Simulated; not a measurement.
This concerns the energy of configuration A over configuration B. The value is E(A) − E(B).

Cell A: an amorphous model of composition Si36O74, 2.23 g/cm³, lattice held at the given values, so it may be under stress; spin state with PBE: run without spin, k-point mesh 2×2×2.
```yaml
crystal:
  lattice:
    - [11.77498, 0.00000, 0.00000]
    - [0.00000, 11.77498, 0.00000]
    - [0.00000, 0.00000, 11.77498]
  atoms:
    - { symbol: Si, position: [0.95787, 0.40312, 0.14457] }
    - { symbol: Si, position: [0.29790, 0.16160, 0.59141] }
    - { symbol: O, position: [0.55089, 0.61914, 0.41656] }
    - { symbol: Si, position: [0.72428, 0.21607, 0.67019] }
    - { symbol: Si, position: [0.69779, 0.30329, 0.12214] }
    - { symbol: Si, position: [0.72128, 0.10287, 0.27844] }
    - { symbol: O, position: [0.71393, 0.61904, 0.04826] }
    - { symbol: O, position: [0.04176, 0.29516, 0.12700] }
    - { symbol: Si, position: [0.92814, 0.30408, 0.78573] }
    - { symbol: O, position: [0.44529, 0.28756, 0.87987] }
    - { symbol: O, position: [0.54388, 0.09066, 0.87303] }
    - { symbol: Si, position: [0.29695, 0.32203, 0.21976] }
    - { symbol: O, position: [0.13622, 0.90308, 0.68465] }
    - { symbol: O, position: [0.35771, 0.87514, 0.63681] }
    - { symbol: O, position: [0.55612, 0.36737, 0.47797] }
    - { symbol: O, position: [0.37553, 0.66216, 0.28891] }
    - { symbol: Si, position: [0.23306, 0.55338, 0.84912] }
    - { symbol: O, position: [0.21633, 0.67044, 0.91687] }
    - { symbol: O, position: [0.82692, 0.35679, 0.13323] }
    - { symbol: O, position: [0.71418, 0.60624, 0.26309] }
    - { symbol: Si, position: [0.11091, 0.17858, 0.14958] }
    - { symbol: O, position: [0.17388, 0.22203, 0.60892] }
    - { symbol: O, position: [0.61476, 0.41465, 0.09651] }
    - { symbol: O, position: [0.60665, 0.98338, 0.05341] }
    - { symbol: O, position: [0.80504, 0.24273, 0.77829] }
    - { symbol: O, position: [0.71819, 0.81785, 0.16375] }
    - { symbol: O, position: [0.67449, 0.23045, 0.24186] }
    - { symbol: O, position: [0.32609, 0.47697, 0.91665] }
    - { symbol: Si, position: [0.64912, 0.08235, 0.96508] }
    - { symbol: O, position: [0.22475, 0.20278, 0.22426] }
    - { symbol: O, position: [0.81641, 0.82519, 0.90343] }
    - { symbol: O, position: [0.72289, 0.65371, 0.78196] }
    - { symbol: Si, position: [0.83900, 0.72135, 0.81410] }
    - { symbol: O, position: [0.50314, 0.64239, 0.71924] }
    - { symbol: Si, position: [0.41972, 0.71464, 0.16426] }
    - { symbol: Si, position: [0.85850, 0.07236, 0.51494] }
    - { symbol: O, position: [0.12449, 0.57140, 0.43050] }
    - { symbol: O, position: [0.97747, 0.96344, 0.82406] }
    - { symbol: Si, position: [0.00695, 0.76759, 0.19259] }
    - { symbol: O, position: [0.07491, 0.35029, 0.44993] }
    - { symbol: O, position: [0.37085, 0.66862, 0.52938] }
    - { symbol: O, position: [0.73298, 0.51334, 0.47454] }
    - { symbol: Si, position: [0.22980, 0.90464, 0.58208] }
    - { symbol: Si, position: [0.66271, 0.41980, 0.55076] }
    - { symbol: Si, position: [0.61114, 0.90706, 0.16936] }
    - { symbol: Si, position: [0.09668, 0.71099, 0.43251] }
    - { symbol: O, position: [0.94977, 0.88650, 0.23547] }
    - { symbol: Si, position: [0.05174, 0.26266, 0.55622] }
    - { symbol: O, position: [0.74656, 0.31246, 0.57236] }
    - { symbol: O, position: [0.37892, 0.15198, 0.70661] }
    - { symbol: Si, position: [0.42719, 0.34852, 0.43140] }
    - { symbol: O, position: [0.49192, 0.61340, 0.09666] }
    - { symbol: O, position: [0.49914, 0.82710, 0.18797] }
    - { symbol: Si, position: [0.10154, 0.45207, 0.35721] }
    - { symbol: O, position: [0.10721, 0.49619, 0.84645] }
    - { symbol: Si, position: [0.11624, 0.95121, 0.81352] }
    - { symbol: O, position: [0.28418, 0.57249, 0.72089] }
    - { symbol: Si, position: [0.13508, 0.18119, 0.89883] }
    - { symbol: Si, position: [0.41436, 0.60713, 0.41263] }
    - { symbol: O, position: [0.31292, 0.76526, 0.08894] }
    - { symbol: Si, position: [0.87282, 0.95181, 0.91465] }
    - { symbol: O, position: [0.97563, 0.72857, 0.49726] }
    - { symbol: Si, position: [0.76224, 0.68639, 0.15982] }
    - { symbol: O, position: [0.36607, 0.24760, 0.50451] }
    - { symbol: O, position: [0.22562, 0.28329, 0.89214] }
    - { symbol: O, position: [0.74452, 0.74427, 0.41940] }
    - { symbol: O, position: [0.58036, 0.52495, 0.89869] }
    - { symbol: Si, position: [0.59803, 0.54135, 0.03659] }
    - { symbol: O, position: [0.63141, 0.47222, 0.67621] }
    - { symbol: O, position: [0.98609, 0.32515, 0.66144] }
    - { symbol: O, position: [0.89942, 0.93977, 0.52746] }
    - { symbol: O, position: [0.81426, 0.06931, 0.18163] }
    - { symbol: O, position: [0.18402, 0.80859, 0.48845] }
    - { symbol: O, position: [0.41222, 0.31168, 0.29720] }
    - { symbol: O, position: [0.78659, 0.09958, 0.39946] }
    - { symbol: O, position: [0.00911, 0.22895, 0.86896] }
    - { symbol: Si, position: [0.93354, 0.00372, 0.16656] }
    - { symbol: O, position: [0.14195, 0.12684, 0.02567] }
    - { symbol: O, position: [0.08754, 0.76993, 0.08079] }
    - { symbol: O, position: [0.67487, 0.20834, 0.02158] }
    - { symbol: O, position: [0.93435, 0.64131, 0.87446] }
    - { symbol: O, position: [0.16914, 0.07936, 0.81284] }
    - { symbol: O, position: [0.76810, 0.09532, 0.61835] }
    - { symbol: O, position: [0.37202, 0.47651, 0.43508] }
    - { symbol: Si, position: [0.61119, 0.57260, 0.77082] }
    - { symbol: Si, position: [0.48616, 0.18744, 0.79045] }
    - { symbol: O, position: [0.76685, 0.04042, 0.90292] }
    - { symbol: O, position: [0.08880, 0.73260, 0.29677] }
    - { symbol: O, position: [0.99134, 0.46006, 0.26878] }
    - { symbol: Si, position: [0.88476, 0.80686, 0.56560] }
    - { symbol: O, position: [0.18056, 0.88378, 0.91766] }
    - { symbol: O, position: [0.33811, 0.33825, 0.08692] }
    - { symbol: O, position: [0.89374, 0.77896, 0.70015] }
    - { symbol: Si, position: [0.37687, 0.66164, 0.66731] }
    - { symbol: Si, position: [0.98247, 0.51597, 0.90500] }
    - { symbol: O, position: [0.21148, 0.41977, 0.27441] }
    - { symbol: O, position: [0.26437, 0.03441, 0.53808] }
    - { symbol: O, position: [0.62513, 0.00080, 0.27303] }
    - { symbol: O, position: [0.98597, 0.49300, 0.04195] }
    - { symbol: O, position: [0.97210, 0.15387, 0.51745] }
    - { symbol: O, position: [0.89992, 0.68432, 0.16433] }
    - { symbol: Si, position: [0.68589, 0.61763, 0.39691] }
    - { symbol: Si, position: [0.33668, 0.34311, 0.94723] }
    - { symbol: Si, position: [0.20189, 0.77523, 0.00329] }
    - { symbol: O, position: [0.93934, 0.97231, 0.03345] }
    - { symbol: O, position: [0.89824, 0.42492, 0.84503] }
    - { symbol: O, position: [0.03430, 0.08531, 0.21441] }
    - { symbol: O, position: [0.59059, 0.22292, 0.70526] }
    - { symbol: O, position: [0.32951, 0.78423, 0.71852] }
    - { symbol: O, position: [0.75146, 0.76198, 0.54334] }
```

Cell B: an amorphous model of composition Si36O74, 2.23 g/cm³, lattice held at the given values, so it may be under stress; spin state with PBE: parallel moments, net moment 2.0 μB a cell, k-point mesh 2×2×2.
```xyz
110
Lattice="11.7750 0.0000 0.0000 0.0000 11.7750 0.0000 0.0000 0.0000 11.7750" Properties=species:S:1:pos:R:3 pbc="T T T"
Si    11.2948     4.7516     1.5917
Si     3.5919     1.7486     6.9376
O      6.5594     7.5155     4.9857
Si     8.5557     2.5495     7.9310
Si     8.2229     3.5835     1.3859
Si     8.4562     1.2683     3.2577
O      8.3954     7.2953     0.8073
O      0.5407     3.5085     1.3344
Si    10.9878     3.5004     9.2006
O      5.2754     3.3734    10.3734
O      6.4126     1.0334    10.2810
Si     3.5164     3.7916     2.5313
O      1.5987    10.5206     8.0969
O      4.0495     9.6869     7.7856
O      6.6115     4.1938     5.6237
O      4.4733     7.7933     3.4496
Si     2.7095     6.6211    10.0187
O      2.4697     7.7308    11.1583
O      9.7565     4.1828     1.4942
O      8.6511     7.4364     3.4327
Si     1.2993     2.1144     1.6754
O      2.0880     2.3995     7.0097
O      7.2406     4.8924     1.1166
O      7.1406    11.5865     0.6429
O      9.5464     2.7548     9.1926
O      8.5178     9.7220     1.9853
O      7.9188     2.7585     2.8000
O      3.8575     5.5908    10.5406
Si     7.6570     0.9528    11.3595
O      2.6554     2.3925     2.5313
O      9.5730     9.6756    10.5171
O      8.4092     7.6805     9.1195
Si     9.7887     8.4797     9.4230
O      5.7873     7.7921     8.6117
Si     4.9730     8.4384     1.9993
Si    10.0440     0.8157     5.9984
O      1.4243     6.6428     5.0519
O     11.5504    11.2540     9.7705
Si     0.1275     9.1233     2.3354
O      0.8765     4.0137     5.2253
O      4.3488     7.7054     6.2513
O      8.5742     6.0831     5.7382
Si     2.7989    10.4062     6.9913
Si     7.7215     4.9621     6.5677
Si     7.2145    10.7188     2.0244
Si     1.1532     8.2960     5.0967
O     11.2223    10.5068     2.8934
Si     0.6415     2.9412     6.4604
O      8.8047     3.8045     6.9183
O      4.4979     1.7715     8.3308
Si     5.0978     3.9970     5.0326
O      5.7721     7.2304     1.1874
O      5.9395     9.7358     2.2747
Si     1.1886     5.2505     4.1636
O      1.2594     5.8948     9.8728
Si     1.4027    11.1206     9.5985
O      3.1882     7.2664     8.6007
Si     1.6319     2.0691    10.5488
Si     4.9832     7.1273     4.8803
O      3.7390     9.0948     1.1271
Si    10.2639    11.1345    10.7768
O     11.4659     8.5481     5.7626
Si     9.0390     8.1714     2.0331
O      4.3776     2.7792     5.8888
O      2.6871     3.2802    10.4896
O      8.8389     8.7612     5.7467
O      6.8117     6.2987    10.6413
Si     7.0400     6.4176     0.4944
O      7.1129     5.6319     7.9566
O     11.6845     3.6666     7.7312
O     10.3268    10.9794     6.0423
O      9.5532     0.8227     2.1394
O      2.2016     9.3785     5.8148
O      4.8652     3.5829     3.4472
O      9.2046     1.2908     4.6847
O      0.1586     2.6442    10.2036
Si    10.9602     0.0489     1.9831
O      1.6683     1.4103     0.2601
O      1.0773     9.2897     1.0391
O      7.9551     2.4533     0.2136
O     10.9383     7.5282    10.0904
O      2.0279     0.8561     9.5487
O      9.0347     1.1550     7.2399
O      4.5634     5.5514     5.0308
Si     7.0275     6.8274     9.0932
Si     5.7477     2.1928     9.3249
O      9.0400     0.4337    10.6413
O      1.1133     8.6167     3.5064
O     -0.0746     5.3680     3.0781
Si    10.2195     9.3811     6.3972
O      2.2422    10.2968    10.7544
O      3.9704     4.0966     0.9668
O     10.2573     9.1354     8.0052
Si     4.3816     8.0838     7.8270
Si    11.5460     6.0852    10.5327
O      2.5213     4.9153     3.2301
O      3.3384     0.1426     6.5199
O      7.3232     0.0687     3.2298
O     11.5511     5.8400     0.3841
O     11.4544     1.6678     6.0241
O     10.6613     8.1503     1.9215
Si     8.1797     7.4741     4.9831
Si     3.9718     4.0641    11.0886
Si     2.4151     9.1451     0.1454
O     10.9746    11.3244     0.4477
O     10.6250     4.9528     9.8271
O      0.3492     1.0803     2.4667
O      6.9848     2.6202     8.3440
O      6.5764    11.0970     6.4093
O      6.9496    10.7167     7.5042
```

Computed with an electronic-structure code (plane waves, PAW), the program's default PAW set, cutoff 420 eV, 500 eV for r2SCAN. The structures are at rest with PBE+D3(BJ), within the held lattices; other levels are single points on them. Neutral cells; Fermi-Dirac smearing of at most 0.05 eV in the solids, energies taken to zero width. The lattices are those relaxed with PBE+D3(BJ) or held as stated, so at other levels the solids can be strained, which adds to the spread. Larger cells are relaxed from a start prepared with the learned potential CHGNet till forces fall under 0.03 eV/Å, which some starts already meet. A dispersion term (D3(BJ), or D4 for r2SCAN) was computed beside these levels and is taken off wherever the name lacks it. The PAW files were made for PBE and serve at the other functionals too. Space groups of crystals are read within 0.01 Å. Nuclei at rest; no vibrational terms. Cells are local rest points, mostly with their start's symmetry. Spin states are those reached from the starting moments, not proven ground states. No correction for cell size.

Predict the value from r2SCAN+D4.

3.56 eV for A less B, so B lies lower.

List the value at the remaining levels and say how far they part.


| Level | value (eV) | less r2SCAN+D4 |
|---|---|---|
| PBE | 3.39 | -0.17 |
| PBE+D3(BJ) | 3.32 | -0.24 |
| r2SCAN | 3.55 | -0.01 |

The levels shown span 0.24 eV, from PBE+D3(BJ) (3.32) to r2SCAN+D4 (3.56).

The program is a quantum-chemistry and plane-wave code.
